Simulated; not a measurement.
# Pressure series in PbO2

Take PbO2 in the rutile structure (space group P4_2/mnm, No. 136) as the base.

Space group P4₂/mnm (No. 136); a = 4.9983 Å, b = 4.9983 Å, c = 3.4115 Å, α = 90.00°, β = 90.00°, γ = 90.00°

```
atom  site  symmetry       x       y       z
----  ----  --------  ------  ------  ------
Pb      2a      m.mm  0.0000  0.0000  0.0000
O       4f      m.2m  0.3076  0.3076  0.0000
```

Cell and atoms are relaxed at each pressure.

Method: PBEsol, PAW, cutoff 420 eV, scalar-relativistic without spin-orbit coupling.

```csv
P (GPa),V (Å³/atom)
-1.99,14.444
-0.99,14.320
0.90,14.105
2.10,13.980
4.49,13.747
8.99,13.366
14.99,12.941
22.49,12.504
29.99,12.136
```

A third-order Birch–Murnaghan fit to these points gives V₀ = 14.21 Å³/atom, B₀ = 126 GPa and B₀′ = 5.3. At pressure 30 GPa the volume is 85.4 % of V₀.

A case with no gap was solved on a k-mesh chosen for an insulator, which is coarse for it. Load acts through the strain it causes; cell and atoms are relaxed under it. No phonon test of stability was made. No other phases were tried under pressure. The final runs are not spin-polarised.
